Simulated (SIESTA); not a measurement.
Do energy and pressure agree? Two volumes of Ba (Im-3m, 1 atom in the cell)

```xyz
1
Lattice="-2.4975 2.4975 2.4975 2.4975 -2.4975 2.4975 2.4975 2.4975 -2.4975" Properties=species:S:1:pos:R:3 pbc="T T T"
Ba     0.0000     0.0000     0.0000
```

Method: GGA PBE, numerical atomic orbitals DZP, PseudoDojo PBE standard norm-conserving potentials (rewritten from UPF to PSML) in SIESTA.

Settings: XC.functional = GGA; XC.authors = PBE; potentials = PseudoDojo PBE standard; PAO.BasisSize = DZP; PAO.EnergyShift = 0.01 Ry; MeshCutoff = 840 Ry; kgrid.MonkhorstPack = 9 9 9; OccupationFunction = MP; OccupationMPOrder = 0; ElectronicTemperature = 0.1 eV. This cutoff ends a ladder whose last two steps agree within 1 meV/atom.

The second cell is the first with its lattice scaled by 0.98, at the same fractional positions.

The starting cell has typed, rounded lattice constants, without a prior relaxation at this level. Its lattice was rescaled by up to half a per cent. The automatic DZP basis has only nine s and p orbitals for Ba and no d orbitals, which barium's bonding needs. The pressures and the modulus are therefore far too high for real barium; the two runs only show how energy and pressure fit together within one basis.

| cell | volume (Å³/atom) | pressure (GPa) | F less the first cell's (meV/atom) |
|---|---|---|---|
| first | 62.3089 | 6.37 | 0.00 |
| second | 58.6447 | 8.53 | ? |

Estimate the energy of the second cell from the pressures, and the bulk modulus between the two volumes.

With P = −dF/dV, the trapezoid gives ΔF ≈ −(P₁ + P₂)/2 · ΔV = −(7.450 GPa) · (-3.6642 Å³) = 170.38 meV/atom (1 eV/Å³ = 160.22 GPa). The modulus at fixed fractional positions is B = −ΔP/Δln V = 36 GPa, a mean over the interval; zero pressure lies outside it, so this is not the modulus at equilibrium. P(V) is curved, so the trapezoid lies high by about |ΔV|³·B·(1 + B′)/(12·V̄²) = 1.25 meV/atom for an assumed B′ = 4, which leaves 169.13 meV/atom. The runs gave 168.97 meV/atom, a miss of 0.16 meV/atom. Cases were kept where this miss is small, so the page shows the method and is no test of it.

Left out of this page: 11 runs of the series outside the window shown, repeating another row's setting, or not comparable.
